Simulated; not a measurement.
Surface: beta-cristobalite SiO2(100) with geminal silanols, 2x2 cell, lowest Si atoms H-capped and held; cell 10.3 x 10.3 Å; in-plane lattice constant set by hand; about 5 Å thick over the host's atoms, 20 atoms held. Level of theory: PBE-D3(BJ) (plane waves to 420 eV, PAW). k mesh 1 x 1 x 1. The slab states were run without spin polarisation. No Hubbard U. Results hold for this slab, coverage and mesh. No zero-point or entropy terms are included. Each state was relaxed from one prepared geometry.

End state of this step: H2O attacks the fragment of NbCl5 (once exchanged) and HCl forms. Atoms near the product:

```
atom    x (Å)   y (Å)   z (Å)
------  -----  ------  ------
O(36)   1.653   0.058   6.605
H(37)   1.508  -0.213   7.536
O(44)   4.288   0.541   6.904
H(45)   3.322   0.458   6.659
Nb(a0)  4.890  -3.195   8.332
Cl(a2)  7.207  -2.716   8.108
Cl(a3)  1.783  -0.464   9.817
Cl(a4)  4.550  -4.201  10.322
Cl(a5)  2.814  -2.991   7.267
O(b0)   4.669  -1.358   8.698
H(b1)   2.993  -0.900   9.577
H(b2)   4.542  -0.554   8.089
```

Problem. What energy does it take to move HCl into the gas, one a cell, with the surface relaxed behind it, and what are its closest contacts before it leaves?

Solution. 0.20 eV. Its closest contacts to the rest of the cell: H(b1)...O(b0) 1.95 Å, H(b1)...H(b2) 2.18 Å, Cl(a3)...H(37) 2.31 Å.

Here NbCl5 is the monomer. The cristobalite slab is an idealised model of a hydroxylated silica surface, not a relaxed bulk phase.
